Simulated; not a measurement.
Consider SrTe in the rock salt structure (space group Fm-3m, No. 225; a = 6.719 Å). Axes: x, y, z lie along the cube axes.

Computed with Kohn–Sham DFT with the PBE functional, run with PAW and 420 eV plane waves, spin-orbit coupling left out.

Strains are applied to the cell and any free atomic positions relax.

One change was made to it. Results:

| quantity | base | after |
|---|---|---|
| valence-band top at Γ (three highest levels, from the VBM) | 0.00, 0.00, 0.00 eV | 0.00, -0.03, -0.05 eV |
| electron mass | 1.3 mₑ along k, 0.26 mₑ across (at X) | 1.3 mₑ along k, 0.26 mₑ across (at X) |
| band gap | 1.78 eV | 1.76 eV |

Question: What was done to the base?
(A) tensor shear ε_xy = +1.71 %
(B) tensor shear ε_xy = +1.43 %
(C) tensor shear ε_xy = +0.57 %
(D) tensor shear ε_xy = +2.00 %

Answer: C, tensor shear ε_xy = +0.57 %. For comparison, the band gap in the other runs: tensor shear ε_xy = +1.71 % gives 1.69 eV; tensor shear ε_xy = +2.00 % gives 1.68 eV; tensor shear ε_xy = +1.43 % gives 1.71 eV.

With Te present, leaving out spin-orbit coupling can change the band edges. Effective masses come from finite differences of ±0.01 Å⁻¹. Along k means along the line from Γ to the band edge. Stability against distortions was not tested.
